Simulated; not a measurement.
Results of G0W0@PBEsol+SOC (unnamed code hard PAW, contour deformation, complete-basis limit, spin–orbit shift from PBEsol) for fluorite PbF₂ (high-temperature phase).

Run with largest k mesh 8×8×8 (not extrapolated in the mesh).

The cell has the measured lattice: a = b = c = 5.931 Å, α = β = γ = 90.00°.

Task: Estimate the band gap that the calculation returns.

Result: 
band gap: 6.40 eV

Note: filled d or f shells below the valence bands can shift G0W0 gaps through exchange with them, which wasn't tested here; the correction to the complete basis was taken at k points off the band edges; spin–orbit coupling enters as the shift of the gap found with a semilocal functional; cell and atoms aren't relaxed at this level.

The computed numbers hold no vibrational or temperature effects.
